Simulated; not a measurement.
Starting geometry of a relaxation of a model of amorphous Al$_{30}$O$_{33}$N$_{8}$, as a machine-learned potential (CHGNet) and a short ab initio anneal left it, thermal displacements included (the thermostat lags, so the frame can be far hotter than the set 300 K). It is a model cell: composition and starting density were chosen by hand, and all elements were melted together.

```yaml
crystal:
  lattice:
    - [9.44238, 0.00000, 0.00000]
    - [0.00000, 9.44238, 0.00000]
    - [0.00000, 0.00000, 9.44238]
  atoms:
    - { symbol: Al, position: [0.20411, 0.32487, 0.93860] }
    - { symbol: Al, position: [0.91931, 0.46004, 0.07487] }
    - { symbol: Al, position: [0.55332, 0.37393, 0.22458] }
    - { symbol: Al, position: [0.00835, 0.52866, 0.74431] }
    - { symbol: Al, position: [0.80106, 0.84384, 0.51154] }
    - { symbol: Al, position: [0.23614, 0.50805, 0.14545] }
    - { symbol: Al, position: [0.75241, 0.27352, 0.92441] }
    - { symbol: Al, position: [0.48865, 0.51216, 0.52752] }
    - { symbol: Al, position: [0.32834, 0.19033, 0.58724] }
    - { symbol: Al, position: [0.56505, 0.97513, 0.04081] }
    - { symbol: Al, position: [0.55142, 0.07371, 0.44224] }
    - { symbol: Al, position: [0.69166, 0.29859, 0.62064] }
    - { symbol: Al, position: [0.54563, 0.77916, 0.71175] }
    - { symbol: Al, position: [0.13354, 0.39628, 0.54541] }
    - { symbol: Al, position: [0.05742, 0.78536, 0.96535] }
    - { symbol: Al, position: [0.53433, 0.13235, 0.78492] }
    - { symbol: Al, position: [0.79737, 0.68010, 0.83852] }
    - { symbol: Al, position: [0.07420, 0.85554, 0.67740] }
    - { symbol: Al, position: [0.84148, 0.53309, 0.42072] }
    - { symbol: Al, position: [0.81390, 0.23881, 0.30726] }
    - { symbol: Al, position: [0.06930, 0.00080, 0.41881] }
    - { symbol: Al, position: [0.99344, 0.09396, 0.08663] }
    - { symbol: Al, position: [0.82624, 0.77627, 0.17659] }
    - { symbol: Al, position: [0.54076, 0.47906, 0.93503] }
    - { symbol: Al, position: [0.32922, 0.11201, 0.24336] }
    - { symbol: Al, position: [0.30720, 0.73551, 0.44936] }
    - { symbol: Al, position: [0.93405, 0.15765, 0.60893] }
    - { symbol: Al, position: [0.58625, 0.74599, 0.32631] }
    - { symbol: Al, position: [0.27134, 0.04019, 0.90207] }
    - { symbol: Al, position: [0.27395, 0.85279, 0.17104] }
    - { symbol: O, position: [0.62100, 0.35536, 0.81588] }
    - { symbol: O, position: [0.18743, 0.71038, 0.09088] }
    - { symbol: O, position: [0.18345, 0.86145, 0.51918] }
    - { symbol: O, position: [0.58993, 0.64641, 0.85625] }
    - { symbol: O, position: [0.82766, 0.21161, 0.76637] }
    - { symbol: O, position: [0.18192, 0.97395, 0.27205] }
    - { symbol: O, position: [0.64173, 0.42639, 0.07453] }
    - { symbol: O, position: [0.97892, 0.49631, 0.56359] }
    - { symbol: O, position: [0.35172, 0.29761, 0.21547] }
    - { symbol: O, position: [0.16128, 0.14824, 0.01889] }
    - { symbol: O, position: [0.39412, 0.79898, 0.30310] }
    - { symbol: O, position: [0.48020, 0.94085, 0.81711] }
    - { symbol: O, position: [0.86423, 0.48620, 0.88585] }
    - { symbol: O, position: [0.83547, 0.26996, 0.48400] }
    - { symbol: O, position: [0.89307, 0.24679, 0.04454] }
    - { symbol: O, position: [0.10888, 0.43855, 0.05264] }
    - { symbol: O, position: [0.62418, 0.89763, 0.44210] }
    - { symbol: O, position: [0.94163, 0.90979, 0.03433] }
    - { symbol: O, position: [0.54195, 0.55281, 0.32769] }
    - { symbol: O, position: [0.12495, 0.38071, 0.76726] }
    - { symbol: O, position: [0.34778, 0.19251, 0.81385] }
    - { symbol: O, position: [0.86703, 0.42859, 0.25186] }
    - { symbol: O, position: [0.33536, 0.38921, 0.56937] }
    - { symbol: O, position: [0.63193, 0.81488, 0.13945] }
    - { symbol: O, position: [0.63088, 0.13749, 0.96203] }
    - { symbol: O, position: [0.22745, 0.57721, 0.32776] }
    - { symbol: O, position: [0.93699, 0.09422, 0.27869] }
    - { symbol: O, position: [0.91158, 0.66234, 0.06072] }
    - { symbol: O, position: [0.35674, 0.44414, 0.99505] }
    - { symbol: O, position: [0.17047, 0.89079, 0.84589] }
    - { symbol: O, position: [0.73975, 0.79081, 0.69490] }
    - { symbol: O, position: [0.36608, 0.07008, 0.44182] }
    - { symbol: O, position: [0.68245, 0.47527, 0.55862] }
    - { symbol: N, position: [0.79651, 0.72797, 0.36150] }
    - { symbol: N, position: [0.54560, 0.17496, 0.60455] }
    - { symbol: N, position: [0.11619, 0.19120, 0.54841] }
    - { symbol: N, position: [0.62556, 0.20561, 0.28601] }
    - { symbol: N, position: [0.39127, 0.97977, 0.07697] }
    - { symbol: N, position: [0.98930, 0.70360, 0.78493] }
    - { symbol: N, position: [0.43575, 0.69287, 0.58346] }
    - { symbol: N, position: [0.92304, 0.96409, 0.58254] }
```

Computed with PBE, scalar-relativistic without spin-orbit coupling (plane waves to 420 eV, PAW). Sampling: the zone centre alone; Fermi-Dirac width 0.02 eV; no spin polarisation. The cell may change its shape at fixed volume.

Neighbours within Al-Al 2.66 Å, Al-O 2.24 Å, Al-N 2.38 Å, O-O 1.58 Å, O-N 1.64 Å, N-N 1.70 Å count as bonded. Two cations that share two anions don't count as bonded, nor two that share one unless they lie closer than Al-Al 2.59 Å.

Question: What does the relaxation do?

Answer: The energy falls by 162 meV/atom in 14 steps, and the largest force component goes from 5.11 to 0.012 eV/Å. The run converged. Stress components of up to 2.8 GPa stay. Mean coordination at one set of cut-offs (metal atoms count anions alone where O, N, F or Cl are present): Al 4.20 to 4.33, O 2.91 to 3.00, N 3.75 to 3.88.

Question: How do the atoms move (Å, apart from the cell's own change and a common shift)?

Answer: 
```
atom     dx     dy     dz
----  -----  -----  -----
O33    0.17  -0.54   0.43
O51   -0.04  -0.49  -0.35
O56   -0.11  -0.25   0.53
Al21   0.04   0.55  -0.04
N70    0.45  -0.12  -0.27
O42    0.26  -0.39   0.13
Al6   -0.07   0.07   0.46
O40   -0.19   0.31  -0.23
Al1   -0.10   0.42  -0.03
O48    0.01   0.07   0.41
N71    0.38   0.00  -0.17
O58   -0.41  -0.02  -0.06
O59   -0.02   0.14  -0.38
O60   -0.28   0.25   0.15
O39   -0.12   0.37  -0.04
O55    0.05  -0.33  -0.18
O44   -0.09  -0.36   0.07
O62    0.07   0.25  -0.28
O36   -0.09   0.34  -0.12
Al16  -0.07  -0.36  -0.01
O50    0.14   0.31  -0.10
Al10  -0.14  -0.27  -0.17
Al8    0.23  -0.12  -0.21
Al14   0.31   0.10  -0.04
N68   -0.18   0.28   0.02
Al24  -0.09  -0.16  -0.26
Al26   0.02  -0.26   0.18
Al25   0.06   0.28  -0.13
O31   -0.16  -0.17  -0.20
O53    0.28  -0.05  -0.11
O47    0.17   0.22  -0.09
O46   -0.15   0.12   0.21
O45   -0.22   0.07   0.16
O57    0.08   0.26   0.05
Al29  -0.17   0.12   0.18
O37   -0.04  -0.18  -0.20
N66    0.17   0.16  -0.12
O63    0.10  -0.14  -0.17
Al13   0.11  -0.20   0.06
O32   -0.07   0.08   0.21
O43   -0.10  -0.18  -0.11
N65    0.09  -0.21  -0.02
Al11   0.12   0.13  -0.14
Al28  -0.08   0.06   0.19
Al30  -0.02   0.14   0.16
O34    0.16  -0.13   0.06
O49   -0.09  -0.11  -0.15
Al17   0.00  -0.18   0.09
Al9    0.18   0.01  -0.08
Al2   -0.19  -0.02   0.03
Al15  -0.12  -0.07   0.13
O54    0.04   0.17   0.08
Al22  -0.05   0.13   0.13
O52   -0.04   0.04   0.18
Al12   0.09  -0.13   0.07
Al4   -0.14  -0.10  -0.01
Al27   0.15   0.01   0.08
Al23  -0.09   0.13   0.01
Al3   -0.13   0.04  -0.08
O35    0.12   0.04  -0.08
N69    0.01  -0.01   0.15
N67   -0.10   0.07  -0.05
Al7   -0.10  -0.03  -0.05
Al5    0.00   0.11   0.04
O41   -0.06  -0.08   0.06
O61    0.03  -0.09  -0.06
O38    0.05   0.01  -0.10
N64    0.04  -0.07   0.07
Al18   0.02  -0.06   0.09
Al20  -0.07   0.04  -0.06
Al19  -0.02   0.00   0.07
```
